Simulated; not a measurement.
ZnCu2GeS4, response to strain

Take ZnCu₂GeS₄ (space group I-4, No. 82; a = 5.267 Å, c = 10.485 Å) as the base. Axes: x, y, z lie along a, b, c of the conventional cell.

Strains are applied to the cell and any free atomic positions relax; under biaxial strain the out-of-plane vector relaxes too.

Calculations: PBEsol, PAW, 420 eV (scalar-relativistic without spin-orbit coupling).

Notes on the quantities. pressure: mean of the normal stresses, compression positive; energy relative to the base: free energy F.

```csv
change,pressure,band gap,energy relative to the base,shortest interatomic distance
base,0.00 GPa,0.60 eV,0 meV/atom,4.263 bohr
"biaxial strain −3.05 %, plane normal [001], relaxed out of plane",2.23 GPa,0.67 eV,+11 meV/atom,4.236 bohr
"biaxial strain −3.04 %, plane normal [001], relaxed out of plane",2.22 GPa,0.67 eV,+11 meV/atom,4.236 bohr
isotropic strain +2.00 %,-4.41 GPa,0.36 eV,+16 meV/atom,4.349 bohr
```

No phonon test of stability was made. The final runs are not spin-polarised.
